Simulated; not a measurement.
Base system: GaAs in the zinc blende structure (space group F-43m, No. 216; a = 5.746 Å). Axes: x, y, z lie along the cube axes.

(Cell as relaxed with PBE.)

Levels (PAW): PBE (420 eV, no spin-orbit coupling); r2SCAN (500 eV, no SOC).

Each level relaxes its own structure.

```csv
base,PBE,r2SCAN
volume per atom,23.71 Å³,22.75 Å³
lattice parameter a,574.6 pm,566.7 pm
band gap,0.16 eV,0.96 eV
```

Modification: biaxial strain +4.52 %, plane normal [111], relaxed out of plane (Cartesian); in-plane vectors clamped, the third vector and the atoms free.

| quantity | PBE | r2SCAN |
|---|---|---|
| volume per atom | 25.45 Å³ | [?] |
| pressure (mean of the normal stresses, compression positive) | -3.51 GPa | [?] |

Problem. Given the PBE results, estimate those of r2SCAN.

Solution. 
- volume per atom, r2SCAN: 24.41 Å³
- pressure (mean of the normal stresses, compression positive), r2SCAN: -4.20 GPa

PBE's volume per atom lies 1.04 Å³ above r2SCAN's (4.3 %); PBE's pressure lies 0.69 GPa above r2SCAN's. Neither level is exact; r2SCAN is the comparison here, not a measurement.

Whether these cells are dynamically stable was not tested. A zero or small gap of GaAs and GaAs under biaxial strain +4.52 %, plane normal [111], relaxed out of plane can be the functional's error rather than a property of the material.
